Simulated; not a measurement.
Starting geometry of a relaxation of a model of amorphous germanium selenide (Ge₄₈Se₇₂), as a machine-learned potential (CHGNet) left it. It is a model cell: composition and starting density were chosen by hand, and all elements were melted together.

```
Ge2Se3
1.0
   15.31625     0.00000     0.00000
    0.00000    15.31625     0.00000
    0.00000     0.00000    15.31625
Ge Se
48 72
Direct
  0.84218   0.70159   0.46009
  0.00348   0.44511   0.08802
  0.24920   0.84764   0.97056
  0.77335   0.41761   0.95484
  0.67789   0.40762   0.19605
  0.07156   0.71483   0.07190
  0.23828   0.68623   0.60550
  0.47118   0.17846   0.52920
  0.06402   0.39781   0.31391
  0.18745   0.50160   0.69400
  0.21599   0.45755   0.19876
  0.90409   0.63951   0.98202
  0.81420   0.93172   0.32718
  0.44759   0.94550   0.80643
  0.46849   0.65212   0.39532
  0.69066   0.19627   0.97746
  0.47314   0.86225   0.52659
  0.13849   0.22535   0.16064
  0.51481   0.75930   0.96078
  0.83769   0.46127   0.38133
  0.31946   0.08481   0.29933
  0.99663   0.67685   0.66473
  0.71900   0.12272   0.34554
  0.92269   0.21984   0.95325
  0.49917   0.23875   0.95850
  0.94983   0.06052   0.25090
  0.99625   0.25943   0.66718
  0.35960   0.78584   0.12706
  0.32823   0.50870   0.45108
  0.71139   0.18232   0.59313
  0.65174   0.63049   0.87569
  0.06079   0.78365   0.43162
  0.81639   0.57904   0.75960
  0.06140   0.14297   0.93641
  0.14312   0.96470   0.39700
  0.14067   0.16614   0.75861
  0.46624   0.19575   0.76510
  0.30224   0.80985   0.74898
  0.53045   0.86618   0.28479
  0.35571   0.41383   0.85476
  0.47962   0.42601   0.25643
  0.45428   0.49354   0.01518
  0.27293   0.26316   0.63622
  0.92245   0.30913   0.49111
  0.78735   0.01479   0.06556
  0.81514   0.03560   0.86077
  0.73927   0.83360   0.74641
  0.74876   0.92902   0.55269
  0.90474   0.96654   0.96780
  0.51659   0.70903   0.53213
  0.28323   0.22071   0.22249
  0.57817   0.21401   0.08881
  0.00315   0.27563   0.23802
  0.09778   0.09308   0.08129
  0.07830   0.53612   0.23122
  0.93974   0.38056   0.93408
  0.92981   0.53086   0.66776
  0.05731   0.04353   0.81000
  0.19879   0.69228   0.76433
  0.02056   0.19332   0.52175
  0.09964   0.08581   0.30544
  0.58840   0.27879   0.55460
  0.31255   0.65349   0.38405
  0.57855   0.52205   0.15952
  0.67288   0.03217   0.93574
  0.82247   0.19104   0.83261
  0.48112   0.07692   0.66266
  0.91051   0.74265   0.09536
  0.76274   0.56433   0.47239
  0.27239   0.04136   0.44360
  0.39824   0.33901   0.71299
  0.51133   0.84686   0.09314
  0.28915   0.83564   0.59146
  0.68936   0.65647   0.71202
  0.69285   0.99170   0.24398
  0.27901   0.92288   0.10169
  0.87523   0.76686   0.59783
  0.82683   0.18740   0.07914
  0.45059   0.03204   0.22751
  0.81466   0.49272   0.23304
  0.55859   0.70734   0.28285
  0.83675   0.97303   0.72066
  0.34376   0.53227   0.16837
  0.14884   0.36040   0.61143
  0.86782   0.06635   0.40153
  0.94960   0.70487   0.35032
  0.20634   0.44444   0.84313
  0.67147   0.78363   0.92028
  0.27586   0.94307   0.83860
  0.18976   0.22720   0.89253
  0.73762   0.44861   0.80287
  0.89455   0.69943   0.83939
  0.41556   0.11701   0.89711
  0.33558   0.56303   0.61782
  0.80762   0.30233   0.38528
  0.09946   0.81585   0.95174
  0.34646   0.26639   0.49803
  0.98931   0.45491   0.44872
  0.65679   0.05857   0.48848
  0.04847   0.57049   0.97961
  0.76159   0.57100   0.01083
  0.24892   0.10908   0.66175
  0.37695   0.33973   0.00078
  0.16444   0.82842   0.32219
  0.21866   0.38765   0.34497
  0.73465   0.82038   0.41611
  0.33192   0.71228   0.98213
  0.49474   0.49524   0.41492
  0.10221   0.65228   0.52667
  0.62460   0.88274   0.64611
  0.46399   0.52672   0.85460
  0.15771   0.36663   0.07709
  0.45373   0.78129   0.77852
  0.59878   0.32373   0.30107
  0.94024   0.90010   0.24265
  0.03813   0.91849   0.50782
  0.40474   0.86890   0.38204
  0.47389   0.12806   0.35270
  0.83969   0.31439   0.62822
  0.58915   0.27025   0.82815
```

Method: PBE, scalar-relativistic without spin-orbit coupling, PAW (unnamed code default set, large-core Se) (plane waves to 420 eV). Sampling: the zone centre alone; Fermi-Dirac width 0.05 eV; no spin polarisation. The cell may change its shape at fixed volume.

Cut-offs for bonds: Ge-Ge 2.85 Å, Ge-Se 2.86 Å, Se-Se 2.76 Å.

Task: What does the relaxation do?

Result: The energy falls by 100 meV/atom in 84 steps, and the largest force component goes from 1.20 to 0.022 eV/Å. The run converged. Stress components of up to 0.4 GPa stay. Mean coordination at one set of cut-offs (metal atoms count anions alone where O, N, F or Cl are present): Ge 3.35 to 3.54, Se 2.24 to 2.28. A later run seeded with moments lost them.

Task: Which 12 atoms move most, and how (Å, apart from the cell's own change and a common shift)?

Result: 
```
atom      dx     dy     dz
-----  -----  -----  -----
Se117   1.98   0.88   1.55
Ge23    1.53   0.01   1.28
Ge19   -1.56  -0.83   0.19
Se85    0.04  -1.36   0.83
Ge20   -1.52   0.15  -0.34
Ge29   -0.63   0.61  -1.18
Ge17    0.18  -0.94   0.99
Se63    0.41   1.26   0.31
Ge30   -0.46   0.86   0.83
Se87    1.01   0.69   0.34
Se99    0.63   0.72   0.80
Se106   0.13  -0.87  -0.87
```
